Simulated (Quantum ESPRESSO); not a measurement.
**Quantum ESPRESSO run on Si (Fd-3m, 2 atoms in the cell): self-consistent single point**

Level of theory: HSE06, PseudoDojo standard norm-conserving (PBE) pseudopotentials (plane waves; Quantum ESPRESSO).

Input:

```fortran
&CONTROL
  calculation = 'scf',
  prefix = 'pwscf',
  outdir = './tmp',
  pseudo_dir = './',
  verbosity = 'high',
  tprnfor = .true.,
/
&SYSTEM
  ibrav = 2,
  celldm(1) = 10.2840142921,
  nat = 2,
  ntyp = 1,
  ecutwfc = 40,
  occupations = 'smearing',
  smearing = 'gauss',
  degauss = 0.0036749,
  input_dft = 'hse',
  nqx1 = 4,
  nqx2 = 4,
  nqx3 = 4,
/
&ELECTRONS
  conv_thr = 1.0d-10,
/
ATOMIC_SPECIES
Si    28.0850  Si.upf
ATOMIC_POSITIONS {angstrom}
Si   -1.3536371963    1.3716292214    1.3785085252
Si    0.0068793037    0.0111127214    0.0179920252
K_POINTS {automatic}
4 4 4  0 0 0
```

Output, abridged:

```
     Message from routine setup :
     BEWARE: nonlinear core correction is not consistent with hybrid XC
     EXX: q-point mesh:     4    4    4
     EXX: setup a grid of 64 q-points centered on each k-point
     (k+q)-points:
   0.0000000   0.0000000   0.0000000         1    1
  -0.2500000   0.2500000  -0.2500000         2    1
   0.5000000  -0.5000000   0.5000000         3    1
   [... 61 lines left out ...]

     G-vector sticks info
     --------------------
     sticks:   dense  smooth     PW     G-vecs:    dense   smooth      PW
     Sum         583     583    187                 9377     9377    1591

     bravais-lattice index     =            2
     lattice parameter (alat)  =      10.2840  a.u.
     unit-cell volume          =     271.9118 (a.u.)^3
     number of atoms/cell      =            2
     number of atomic types    =            1
     number of electrons       =         8.00
     number of Kohn-Sham states=            8
     kinetic-energy cutoff     =      40.0000  Ry
     charge density cutoff     =     160.0000  Ry
     cutoff for Fock operator  =     160.0000  Ry
     scf convergence threshold =      1.0E-10
     mixing beta               =       0.7000
     number of iterations used =            8  plain     mixing
     Exchange-correlation= HSE
                           (   1   4  12   4   0   0   0)
     EXX-fraction              =        0.25

     crystal axes: (cart. coord. in units of alat)
               a(1) = (  -0.500000   0.000000   0.500000 )
               a(2) = (   0.000000   0.500000   0.500000 )
               a(3) = (  -0.500000   0.500000   0.000000 )

     reciprocal axes: (cart. coord. in units 2 pi/alat)
               b(1) = ( -1.000000 -1.000000  1.000000 )
               b(2) = (  1.000000  1.000000  1.000000 )
               b(3) = ( -1.000000  1.000000 -1.000000 )

     ./Si.upf
     Pseudo is Norm-conserving + core correction, Zval =  4.0
     Using radial grid of 1510 points,  6 beta functions with:

     atomic species   valence    mass     pseudopotential
     Si                4.00    28.08500     Si( 1.00)

     No symmetry found

     point group C_1 (1)
     there are  1 classes
   Cartesian axes

     site n.     atom                  positions (alat units)
         1        Si     tau(   1) = (  -0.2487359   0.2520420   0.2533061  )
         2        Si     tau(   2) = (   0.0012641   0.0020420   0.0033061  )

   Crystallographic axes

     site n.     atom                  positions (cryst. coord.)
         1        Si     tau(   1) = (  0.2500000  0.2566122  0.2474718  )
         2        Si     tau(   2) = (  0.0000000  0.0066122 -0.0025282  )

     number of k points=    36  Gaussian smearing, width (Ry)=  0.0037
                       cart. coord. in units 2pi/alat
        k(    1) = (   0.0000000   0.0000000   0.0000000), wk =   0.0312500
        k(    2) = (  -0.2500000   0.2500000  -0.2500000), wk =   0.0625000
        k(    3) = (   0.5000000  -0.5000000   0.5000000), wk =   0.0312500
   [... 33 lines left out ...]

     Dense  grid:     9377 G-vectors     FFT dimensions: (  30,  30,  30)

     EXX: ACE will be initialized later

     Initial potential from superposition of free atoms

     starting charge       7.9988, renormalised to       8.0000

     Self-consistent Calculation

     iteration #  1     ecut=    40.00 Ry     beta= 0.70
     Davidson diagonalization with overlap

---- Real-time Memory Report at c_bands before calling an iterative solver
            49 MiB given to the printing process from OS
            14 MiB allocation reported by mallinfo(arena+hblkhd)
------------------
     ethr =  1.00E-02,  avg # of iterations =  4.6

     Threshold (ethr) on eigenvalues was too large:
     Diagonalizing with lowered threshold

     Davidson diagonalization with overlap

---- Real-time Memory Report at c_bands before calling an iterative solver
            50 MiB given to the printing process from OS
            14 MiB allocation reported by mallinfo(arena+hblkhd)
------------------
     ethr =  7.19E-04,  avg # of iterations =  1.2

     total energy              =     -16.90863232 Ry
     estimated scf accuracy    <       0.06152683 Ry

     iteration #  2     ecut=    40.00 Ry     beta= 0.70
     Davidson diagonalization with overlap

---- Real-time Memory Report at c_bands before calling an iterative solver
            53 MiB given to the printing process from OS
            17 MiB allocation reported by mallinfo(arena+hblkhd)
------------------
     ethr =  7.69E-04,  avg # of iterations =  1.0

     total energy              =     -16.91110539 Ry
     estimated scf accuracy    <       0.00247389 Ry

     iteration #  3     ecut=    40.00 Ry     beta= 0.70
     Davidson diagonalization with overlap

---- Real-time Memory Report at c_bands before calling an iterative solver
            54 MiB given to the printing process from OS
            17 MiB allocation reported by mallinfo(arena+hblkhd)
------------------
     ethr =  3.09E-05,  avg # of iterations =  2.7

     total energy              =     -16.91123630 Ry
     estimated scf accuracy    <       0.00004228 Ry

   [... 3 blocks of this kind left out ...]

     iteration #  7     ecut=    40.00 Ry     beta= 0.70
     Davidson diagonalization with overlap

---- Real-time Memory Report at c_bands before calling an iterative solver
            55 MiB given to the printing process from OS
            18 MiB allocation reported by mallinfo(arena+hblkhd)
------------------
     ethr =  5.65E-11,  avg # of iterations =  2.7

     total energy              =     -16.91125003 Ry
     estimated scf accuracy    <          1.1E-10 Ry

     iteration #  8     ecut=    40.00 Ry     beta= 0.70
     Davidson diagonalization with overlap

---- Real-time Memory Report at c_bands before calling an iterative solver
            55 MiB given to the printing process from OS
            18 MiB allocation reported by mallinfo(arena+hblkhd)
------------------
     ethr =  1.36E-12,  avg # of iterations =  2.9

        [... the levels of the semilocal start and earlier exchange cycles left out ...]

     End of self-consistent calculation

          k = 0.0000 0.0000 0.0000 (  1211 PWs)   bands (ev):

    -7.3565   5.8816   5.8816   5.8816   9.1693   9.1693   9.1693  10.2144

     occupation numbers
     1.0000   1.0000   1.0000   1.0000   0.0000   0.0000   0.0000   0.0000

          k =-0.2500 0.2500-0.2500 (  1164 PWs)   bands (ev):

    -6.4690   1.6007   5.0630   5.0630   8.6412  10.1786  10.1786  13.8385

     occupation numbers
     1.0000   1.0000   1.0000   1.0000   0.0000   0.0000   0.0000   0.0000

   [... 34 blocks of this kind left out ...]

     the Fermi energy is     6.5736 ev

!    total energy              =     -16.65520343 Ry
     estimated scf accuracy    <          7.2E-11 Ry
     smearing contrib. (-TS)   =      -0.00000000 Ry
     internal energy E=F+TS    =     -16.65520343 Ry

     convergence has been achieved in   1 iterations

     Using ACE for calculation of exact exchange
     ACE projected onto     8 (nbndproj) and applied to     8 (nbnd) bands

!!   total energy              =     -16.65520343 Ry
     Harris-Foulkes estimate   =     -16.65520343 Ry
     est. exchange err (dexx)  =          5.1E-11 Ry
     - averaged Fock potential =       1.67318914 Ry
     + Fock energy (ACE)       =      -0.83659591 Ry

     EXX self-consistency reached

     Forces acting on atoms (cartesian axes, Ry/au):

     atom    1 type  1   force =     0.00000000   -0.00000000   -0.00000000
     atom    2 type  1   force =    -0.00000000    0.00000000    0.00000000

     Total force =     0.000000     Total SCF correction =     0.000000
     SCF correction compared to forces is large: reduce conv_thr to get better values

   JOB DONE.
```

The run converged in 23 iterations.

The starting cell comes from a database of computed structures (which also holds hypothetical and non-ambient phases and stackings), without a prior relaxation at this level. Its lattice was rescaled by a random factor within 2.5 % of one.

Cost on one core of a shared machine: roughly 20 min.
